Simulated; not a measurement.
Starting structure for the (311) surface of diamond in its 1x1 cell, relaxed from an ideal cut (the real face may reconstruct), outermost plane spacing 0.81 Å in the ideal cut, from a spin-polarised start.

```xyz
22
Lattice="2.5255 0.0000 0.0000 -1.2627 4.1880 0.0000 0.0000 0.0000 28.0000" Properties=species:S:1:pos:R:3 pbc="T T T"
C      0.0000     1.5229     8.2119
C      1.2627     1.9036     9.0195
C      1.2627     3.4266     9.2887
C      0.0000     3.8073    10.0964
C      1.2627     1.1422    10.3656
C      0.0000     1.5229    11.1732
C      0.0000     3.0458    11.4425
C      1.2627     3.4266    12.2501
C      0.0000     0.7615    12.5193
C      1.2627     1.1422    13.3270
C      1.2627     2.6651    13.5962
C      0.0000     3.0458    14.4038
C      1.2627     0.3807    14.6730
C      0.0000     0.7615    15.4807
C      0.0000     2.2844    15.7499
C      1.2627     2.6651    16.5575
C      0.0000     0.0000    16.8268
C      1.2627     0.3807    17.6344
C      1.2627     1.9036    17.9036
C      0.0000     2.2844    18.7113
C      0.0000     3.8073    18.9805
C      0.0000     0.0000    19.7881
```

Level of theory: PBE (plane waves to 420 eV, PAW).

Model: 22-atom slab, 11.6 Å thick at the start, 10x6x1 mesh, Fermi-Dirac 0.025 eV, dipole correction, all atoms relaxed; held to the part of the start's symmetry that mesh and held atoms allow; spin-polarised from one start with parallel moments (other orders not tried), no spin-orbit, no U.

Which atoms move most when this structure relaxes, how far, and what energy is gained?

the energy falls by 1.94 eV. The run ends with a moment of 2.0 μB a cell. Moves over a fifth of the largest (Å, atoms counted from 1):

```json
[
 {"atom": "C1", "Δx": "0.00", "Δy": "-0.49", "Δz": "0.23"},
 {"atom": "C22", "Δx": "0.00", "Δy": "0.49", "Δz": "-0.23"},
 {"atom": "C2", "Δx": "0.00", "Δy": "-0.17", "Δz": "-0.10"},
 {"atom": "C21", "Δx": "0.00", "Δy": "0.17", "Δz": "0.10"},
 {"atom": "C3", "Δx": "0.00", "Δy": "0.14", "Δz": "-0.05"},
 {"atom": "C20", "Δx": "0.00", "Δy": "-0.14", "Δz": "0.05"}
]
```

Path of the relaxation:

```json
[
 {"step": "1", "E − E_final (eV)": "1.938", "largest force component (eV/Å)": "3.930"},
 {"step": "2", "E − E_final (eV)": "0.692", "largest force component (eV/Å)": "2.304"},
 {"step": "4", "E − E_final (eV)": "0.115", "largest force component (eV/Å)": "0.762"},
 {"step": "5", "E − E_final (eV)": "0.030", "largest force component (eV/Å)": "0.278"},
 {"step": "6", "E − E_final (eV)": "0.005", "largest force component (eV/Å)": "0.143"},
 {"step": "7", "E − E_final (eV)": "0.002", "largest force component (eV/Å)": "0.080"},
 {"step": "9", "E − E_final (eV)": "0.000", "largest force component (eV/Å)": "0.007"},
 {"step": "10", "E − E_final (eV)": "0.000", "largest force component (eV/Å)": "0.007"}
]
```
